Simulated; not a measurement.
System: AlCr₂C (P6₃/mmc, No. 194, 8 atoms in the cell; start mp-9956). Method: PBE (plane waves, PAW).

Numerical settings: plane-wave cutoff 520 eV, 24×24×6 k mesh (along the axes of the cell as run), Fermi–Dirac smearing 0.05 eV, no spin polarisation, scalar-relativistic PAW data made under PBE.

Cell (relaxed at this level):

```cif
data_C2Al2Cr4
_chemical_formula_sum 'Al2 Cr4 C2'
_space_group_name_H-M_alt 'P 1'
_space_group_IT_number 1
_cell_length_a 2.84039
_cell_length_b 2.84039
_cell_length_c 12.70314
_cell_angle_alpha 90.000
_cell_angle_beta 90.000
_cell_angle_gamma 120.000
loop_
_space_group_symop_operation_xyz
  'x, y, z'
loop_
_atom_site_label
_atom_site_type_symbol
_atom_site_fract_x
_atom_site_fract_y
_atom_site_fract_z
_atom_site_occupancy
Al1 Al 0.66667 0.33333 0.25000 1
Al2 Al 0.33333 0.66667 0.75000 1
Cr1 Cr 0.33333 0.66667 0.41569 1
Cr2 Cr 0.66667 0.33333 0.58431 1
Cr3 Cr 0.66667 0.33333 0.91569 1
Cr4 Cr 0.33333 0.66667 0.08431 1
C1 C 0.00000 0.00000 0.50000 1
C2 C 0.00000 0.00000 0.00000 1
```

Task: Give the computed bulk modulus.

Result: 
bulk modulus: 189 GPa

Note: the bulk modulus is −V dP/dV from two relaxed cells at ±2 % in volume; the relaxation could not lower the start's symmetry, so the cell can be a saddle point above a distorted one.

Static lattice: no zero-point or thermal effects.

The relaxation of the cell alone cost around 2.7 core-minutes (rough) of CPU time; the two cells at ±2 % in volume came on top, each at a similar cost.

A start named mp-… is a Materials Project structure, which need not be a measured phase.
